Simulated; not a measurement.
Amorphous cells of Al, O (some with H): the gap between the highest filled and lowest empty level at the zone centre, by PBE and by a single point of r2SCAN on the same geometry (PBE, scalar-relativistic without spin-orbit coupling (plane waves to 420 eV, PAW); r2SCAN at 500 eV). The networks come from melt-quench runs on the CHGNet potential at compositions and starting densities chosen by hand, with anions pushed apart in the CHGNet dynamics, and DFT then relaxed them. The cells are small and were quenched far faster than real films, so single cells scatter. Defect or tail levels can set these gaps. The rows are the first to finish with both values and no moments.

```
cell                       PBE gap x (eV)  r2SCAN gap y (eV)
-------------------------  --------------  -----------------
A (Al30O48H6, 2.95 g/cm3)            3.14               3.74
B (Al72O108, 2.88 g/cm3)             3.28               3.88
C (Al32O48, 2.97 g/cm3)              3.53               4.16
D (Al30O48H6, 3.01 g/cm3)            3.59               4.23
E (Al24O36, 2.88 g/cm3)              3.62           withheld
F (Al32O48, 2.95 g/cm3)              3.68               4.31
G (Al48O72, 3.11 g/cm3)              3.68               4.32
H (Al32O48, 3.07 g/cm3)              3.74               4.36
```

**Question.** Fit a straight line through the 7 full rows and predict the withheld value for E (Al24O36, 2.88 g/cm3).

**Answer.** Means: x = 3.520, y = 4.143. Slope = Σ(Δx Δy) / Σ(Δx²) = 0.3253 / 0.3066 = 1.06; the r.m.s. residual is 0.009. Prediction: 4.143 + 1.06 × (3.62 − 3.520) = 4.25. The run gave 4.21, 0.04 below the line.
